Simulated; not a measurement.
## Cd(GaSe2)2: stress against strain

Cd(GaSe2)2 (I-4, 27.004 Å³/atom and stress up to 0.01 GPa in the relaxed cell, c along z) under an equal strain ε in the (001) plane with the normal axis free, as in a coherent film. PBE in a plane-wave DFT program (PAW, default set), 420 eV, 8×8×8 Γ-centred mesh, Fermi-Dirac smearing 0.05 eV; ions are relaxed, or left where forces stay under 0.02 eV/Å, within the symmetry of each cell. Against the start cell, which lies near the measured one, the relaxed cell differs by 6.8 % in volume and 2.3 % in c; the values below rest on it. Stress is positive for a compressed cell.

Here s stands for strain and y for stress xx.

```
strain (%)  stress xx (GPa)
----------  ---------------
-1.50                  0.62
-0.75                  0.30
0.00                  -0.01
0.75                  -0.30
1.50                  -0.57
3.00                      ?
```

Taking a straight line for y over the 5 complete rows: Means: s 0, y 0.008. About the means, the sum of products is -2.2350 and the sum of squares of s is 5.6250; the slope is their ratio. Least squares gives y = 0.008 - 0.3973·s. Residuals (row less fit): 0.016, -0.006, -0.018, -0.010, 0.018; standard error 0.019 (degrees of freedom: 3). The slope gives the biaxial elastic modulus of this plane = 39.7 ± 0.8 GPa (± standard error of the fit, which holds the terms cut off).

Q: What does the fit predict for y at s = 3.00, and how far is the calculated value from it?

A: y = 0.008 - 0.3973 × 3.00 = -1.184 GPa. The calculation gives -1.08 GPa, 0.104 GPa above the prediction (6.1 % of the range of y once this row is included). The row lies outside the fitted rows, so this is an extrapolation. From the scatter of the fitted rows alone, a prediction at this place has a standard error of 0.031 GPa, so the miss is 3.4 times that.

A polynomial of degree 2 through the 8 other runs of the series gives -1.07 there, so most of the miss is curvature that the fit leaves out. The start is a measured cell from the literature; how it stands against other phases or cation orders wasn't checked. Rows are the converged runs of the series near zero and its far end; series whose fitted rows scatter by over a few per cent of the range, as at a crossing or softening among them, aren't shown in this form, nor equations of state whose B0' disagrees with the runs' pressures. Most that stay on the fit to the last digits aren't either.
